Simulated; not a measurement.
End structure of Ni on the 1x1 (100) surface of rock-salt TiC (cut with top plane C + Ti), one in a 2x2 cell, started at the site 'bridge C-Ti (span 2.2 Å)':

Host crystal: rock-salt TiC, a metal or without a clear band gap (PBE).

```yaml
crystal:
  lattice:
    - [6.12783, 0.00000, 0.00000]
    - [0.00000, 6.12783, 0.00000]
    - [0.00000, 0.00000, 25.50000]
  atoms:
    - { symbol: C, position: [0.00000, 0.00000, 0.37102] }
    - { symbol: C, position: [0.00000, 0.50000, 0.37102] }
    - { symbol: C, position: [0.50000, 0.00000, 0.37102] }
    - { symbol: C, position: [0.50000, 0.50000, 0.37102] }
    - { symbol: Ti, position: [0.25000, 0.25000, 0.37574] }
    - { symbol: Ti, position: [0.25000, 0.75000, 0.37574] }
    - { symbol: Ti, position: [0.75000, 0.25000, 0.37574] }
    - { symbol: Ti, position: [0.75000, 0.75000, 0.37574] }
    - { symbol: C, position: [0.25000, 0.25000, 0.45751] }
    - { symbol: C, position: [0.25000, 0.75000, 0.45751] }
    - { symbol: C, position: [0.75000, 0.25000, 0.45751] }
    - { symbol: C, position: [0.75000, 0.75000, 0.45751] }
    - { symbol: Ti, position: [0.00000, 0.00000, 0.45820] }
    - { symbol: Ti, position: [0.00000, 0.50000, 0.45820] }
    - { symbol: Ti, position: [0.50000, 0.00000, 0.45820] }
    - { symbol: Ti, position: [0.50000, 0.50000, 0.45820] }
    - { symbol: C, position: [0.99967, 0.99967, 0.54256] }
    - { symbol: C, position: [0.99965, 0.50031, 0.54258] }
    - { symbol: C, position: [0.50031, 0.99965, 0.54258] }
    - { symbol: C, position: [0.50028, 0.50028, 0.54258] }
    - { symbol: Ti, position: [0.24996, 0.24996, 0.54223] }
    - { symbol: Ti, position: [0.24999, 0.74997, 0.54163] }
    - { symbol: Ti, position: [0.74997, 0.24999, 0.54163] }
    - { symbol: Ti, position: [0.74997, 0.74997, 0.54130] }
    - { symbol: C, position: [0.24992, 0.24992, 0.62634] }
    - { symbol: C, position: [0.24993, 0.74997, 0.62948] }
    - { symbol: C, position: [0.74997, 0.24993, 0.62948] }
    - { symbol: C, position: [0.74992, 0.74992, 0.62835] }
    - { symbol: Ti, position: [0.99671, 0.99671, 0.62426] }
    - { symbol: Ti, position: [0.99689, 0.50303, 0.62434] }
    - { symbol: Ti, position: [0.50303, 0.99689, 0.62434] }
    - { symbol: Ti, position: [0.50308, 0.50308, 0.62432] }
    - { symbol: Ni, position: [0.24977, 0.24977, 0.69530] }
```

Set-up: 33 atoms, 6.6 Å thick at the start under the adsorbate (thin: gaps and levels are the slab's own); mesh 5x5x1; 0.1 eV smearing; dipole correction on; 16 atoms held, the rest relaxed; symmetry of the start imposed; spin-polarised, no spin-orbit, no U, no dispersion correction. The starting moment vanished. At the end it is bonded to C + 4 Ti. In PBE it is, or lies within 0.03 eV of, the lowest of the starts that converged.

A negative adsorption energy means that the adsorbate is more stable on the surface than in its reference.

Question: Predict the work function of the top face from PBE run with an electronic-structure code.

Answer: 3.42 eV

Question: Give the change of the work function at the level PBE.

Answer: -1.03 eV

Question: What adsorption energy against an atom of fcc Ni, ferromagnetic does PBE give?

Answer: 33.0 kcal/mol

Question: Give the change of the step from the bottom to the top vacuum level, against the clean slab at the level PBE.

Answer: -1.01 eV
